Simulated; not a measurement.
Functionals compared on F on monolayer 1H WS2, one in a 3x3 cell, started at the site 'over W at depth 1.6 Å', in the program (plane waves, PAW). The structure was relaxed with PBE; the other rows are single points on it, each with its references at the same level. Cutoff 420 eV (500 eV for r2SCAN). The points keep PBE's geometry, so the relaxation of a polaron and the settling of charge on one site are left out.

Slab: 28 atoms; k 2x2x1, smearing 0.01 eV, dipole-corrected; 1 atoms held, the rest relaxed; no symmetry held; spin-polarised, ending with about 1.0 μB a cell; orders that need a larger cell were not tried, no spin-orbit, no U, no dispersion correction. At the end it is bonded to S. In PBE it is, or lies within 0.03 eV of, the lowest of the starts that converged. These notes are the PBE run's. r2SCAN: The program's check for a lower electronic state was not made. Adsorption energies are against ½ F2(g). A negative adsorption energy means that the adsorbate is more stable on the surface than in its reference.

```
functional  adsorption energy (eV)  magnetic moment of the cell (μB)         rough cost of the single point
----------  ----------------------  --------------------------------  -------------------------------------
PBE                          -0.40                              1.00                                      –
RPBE                         -0.29                              1.00  about 4 core-minutes (a rough figure)
r2SCAN                       -0.38                              1.00            very roughly 9 core-minutes
```

The program is an electronic-structure code.
